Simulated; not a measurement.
Start from PbTiO3 (space group P4mm, No. 99; a = 3.8604 Å, c = 4.2601 Å).

It is then changed as follows: C takes the place of Pb on all its sites; the structure is relaxed again.

Levels (PAW): PBEsol (420 eV, no SOC); PBEsol+SOC (420 eV, with spin-orbit coupling).

The geometry is relaxed with PBEsol.

- PBEsol lowest conduction level above the VBM at special points: Γ 0.81 eV; Z 0.82 eV; M 2.45 eV; X 2.51 eV
- PBEsol smallest direct gap: 1.25 eV
- PBEsol gap character: indirect, X → Γ–Z (50 % along)

Q: How does going to PBEsol+SOC change the lowest conduction level above the VBM at special points, smallest direct gap and gap character?

A: The lowest conduction level above the VBM at special points is still Γ 0.81 eV; Z 0.82 eV; M 2.45 eV; X 2.51 eV; the smallest direct gap falls by 0.02 eV (1.25 eV → 1.23 eV); the gap character stays indirect, X → Γ–Z (50 % along).

Single points use the geometry relaxed with PBEsol. The spin-orbit shifts are approximate. Stability against distortions was not tested. As relaxed here, TiCO3 is a hypothetical phase, not in the database extracts checked. The runs without spin-orbit coupling are not spin-polarised.
